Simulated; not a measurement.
A self-consistent single point of Ru (P-3m1, 2 atoms in the cell) with the unnamed code

Method of the run: PBE (plane waves, PAW; the unnamed code).

This input was run:

Unnamed-code input:
```yaml
# Ru
crystal:
  lattice:
    - [1.35093500, -2.33988800, 0.00000000]
    - [1.35093500, 2.33988800, 0.00000000]
    - [0.00000000, 0.00000000, 4.26716000]
  atoms:
    - { symbol: Ru, position: [0.33333300, 0.66666700, 0.26171700] }
    - { symbol: Ru, position: [0.66666700, 0.33333300, 0.75000000] }
basis:
  ecutwfc: 30.9 Ry
kpoints:
  mp_grid: { grid: [14, 14, 8] }
hamiltonian:
  xc: pbe
  pseudopotentials: { kind: paw }
scf:
  occupations: { method: fermi_dirac, width: 0.0073 Ry }
output:
  forces: true
  eigenvalues: true
  stress: true
```

Log, with long lists cut:

```
WARN the atoms were moved onto the symmetric positions of the space group found under crystal.symmetry.tolerance 1.0e-5 (fractional …
WARN dft: RAYON_NUM_THREADS=1 ignored (pool sized by the plan → 1); use --threads N
Pseudopotentials: kind: paw
Pseudopotential: Ru, paw, valence charge 16
Crystal: 2 atoms, lattice volume = 26.977 Å³
Basis set: ecut = 420.4159175005146 eV, 537 PW (Γ), exchange–correlation on 40×40×60 points (8 copies of the dense FFT grid, shifted against one another)
Bands: 20, of which v1, the nominal top of the filled ones, is band 16 counted from 1 (15 counted from 0)
Symmetry: 12 space group operations
Space group: P-3m1 (ITA 164), of the structure as read, at distance tolerance 3.0e-5 Å
k-points: 168 of 1568
Initial density: superposition of atomic densities (neutral atoms: chi_scale 0, normalization atom), corrected by the library's trained network
Initial wavefunctions: pseudopotential atomic-orbital guess
Eigensolver: davidson
Functional: x = pbe(κ = 0.804, μ = 0.2195149727645171), c = pbe(β = 0.06672455060314922)
SCF iter   1: F=—  HF=-11757.371161 eV  |F-HF|=—  |Δ(HF+E_count)|=         —  Δρ=6.59e-3  dr2=2.32e-3  ethr=1.77e-3  ⟨swp⟩=5.0  Hψ=31027  notcnv=0  defer=20
all-band conjugate gradients solve this SCF's bands
automatic band count: the SCF goes on with 24 bands, as 20 were too few: the levels above may hold too much charge
preconditioner: auto → none
SCF iter   2: F=—  HF=-11757.372975 eV  |F-HF|=—  |Δ(HF+E_count)|=   1.81e-3  Δρ=3.85e-3  dr2=8.25e-4  ethr=7.26e-6  ⟨swp⟩=2.0  Hψ=6781  notcnv=0  defer=31
SCF iter   3: F=—  HF=-11757.374053 eV  |F-HF|=—  |Δ(HF+E_count)|=   1.08e-3  Δρ=3.23e-4  dr2=1.36e-5  ethr=2.58e-6  ⟨swp⟩=2.1  Hψ=5062  notcnv=0  defer=31
SCF iter   4: F=—  HF=-11757.374045 eV  |F-HF|=—  |Δ(HF+E_count)|=   8.03e-6  Δρ=1.35e-4  dr2=1.86e-6  ethr=4.25e-8  ⟨swp⟩=2.0  Hψ=6592  notcnv=0  defer=31
SCF iter   5: F=—  HF=-11757.374046 eV  |F-HF|=—  |Δ(HF+E_count)|=   7.97e-7  Δρ=6.61e-5  dr2=6.20e-7  ethr=5.83e-9  ⟨swp⟩=2.0  Hψ=5154  notcnv=0  defer=31
SCF iter   6: F=-11757.374046 eV  HF=-11757.374046 eV  |F-HF|=1.12e-8  |Δ(HF+E_count)|=   1.40e-7  Δρ=1.91e-5  dr2=5.33e-8  ethr=3.13e-10  ⟨swp⟩=5.8  Hψ=17334  notcnv=0
SCF 1 converged in 6 iterations: F = -11757.374046 eV  dr2 = 5.33e-8
SCF converged after 6 iterations
Free energy (F): -11757.374046 eV
Harris-Foulkes:  -11757.374046 eV  (|F-HF|=1.12e-8)
Internal energy: -11757.317116 eV  (E = F + TS)
E sigma→0 (E₀):  -11757.345581 eV
Entropy (-TS):   -0.056930 eV (-28.465 meV/atom)
Fermi energy:    23.723059 eV
--- Per-component energies (eV) ---
  E_band       = -100.717926
  E_kinetic    = 1029.545809
  E_local      = -2505.901304  (includes V_loc(G=0)·N_el)
  E_nonlocal   = 685.996902
  E_hartree    = 806.070130
  E_xc         = -381.678113
  E_vxc        = -479.249977  (∫ρ·V_xc dr)
  E_paw        = -6921.429009  (= ΣΔE_a)
  E_vpaw       = -443.249230  (= ΣTr[D̂ρ^β])
  E_aug_tail   = -0.000387  (compensation charges beyond the density's cutoff)
  E_ewald      = -4469.921144
  E_smearing   = -0.056930  (= −TS)
  E_closure    = -0.000000  (closes the sum)
  Σ components = -11757.374046   (vs F -11757.374046, Δ=0.00e0)
--- Forces (eV/Å), atoms counted from 1 ---
  atom   1  Ru    -0.00000000     0.00000000    -0.66046307
  atom   2  Ru     0.00000000     0.00000000     0.66046307
  max |Σ_I F_I| component: 4.63e-18 eV/Å
--- Stress (GPa, compression-positive) ---
        7.206568       0.000000       0.000000
        0.000000       7.206568       0.000000
        0.000000       0.000000       7.831473
  P = ⅓ Tr σ = 7.4149 GPa (74.149 kbar)
  The stress holds the Pulay correction. Without it, at fixed plane waves, as pw.x and ABINIT print it: P = 7.3386 GPa
--- Band table (eV; the first three rows and the last of 168) ---
  k-point 0: bands = ["-49.4405", "-49.2244", "-19.9473", "-18.9880", "-18.9880", "-18.8091", "-18.8091", "-18.7630", "15.6909", "17.4449", "21.0742", "21.0742", "21.2869", "21.7327", "21.7327", "22.3295", "22.3295", "24.9165", "24.9165", "25.0512", [...]
  k-point 1: bands = ["-49.4327", "-49.2325", "-19.9050", "-18.9816", "-18.9816", "-18.8157", "-18.8157", "-18.8097", "15.8671", "17.5041", "20.9717", "20.9717", "21.1980", "21.6444", "21.6444", "22.5552", "22.5552", "24.4737", "24.9266", "24.9266", [...]
  k-point 2: bands = ["-49.4106", "-49.2552", "-19.7841", "-18.9632", "-18.9632", "-18.9408", "-18.8343", "-18.8343", "16.3620", "17.6512", "20.8312", "20.8312", "20.9773", "21.4032", "21.4032", "23.0793", "23.0793", "23.1952", "24.8895", "24.8895", [...]
  k-point 167: bands = ["-49.2135", "-49.2102", "-19.7099", "-19.7085", "-19.4376", "-19.3735", "-18.9683", "-18.9631", "18.8146", "18.8681", "19.5023", "19.8049", "20.9372", "20.9882", "22.3996", "22.7319", "24.9741", "24.9902", "31.7066", [...]
```

The run converged in 6 iterations.

The starting cell has typed, rounded lattice constants, without a prior relaxation at this level. Its lattice was rescaled by up to half a per cent. One atom was moved a little off its site on purpose. Spin polarisation is off. With a pressure of about 7 GPa the cell is away from its equilibrium volume at this level. The unnamed code's pressure includes its estimate of the finite-basis (Pulay) stress.
